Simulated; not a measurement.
Results of PBE-D4 (PAW) for PbF₄ (I4/mmm, No. 139).

Run with plane-wave cutoff 500 eV, scalar-relativistic PAW data made under PBE.

Computed at the level's own relaxed cell.

Q: What does this level give for the equilibrium volume per atom, lattice constant a and c axis length?

A: 
- equilibrium volume per atom: 15.45 Å³/atom
- lattice constant a: 4.351 Å
- c axis length: 8.164 Å

Note: the volume lies 7 % above that of the published cell.

Spin–orbit coupling is not included; it can shift volumes and moduli of such heavy elements.

Computed values are for the static lattice.
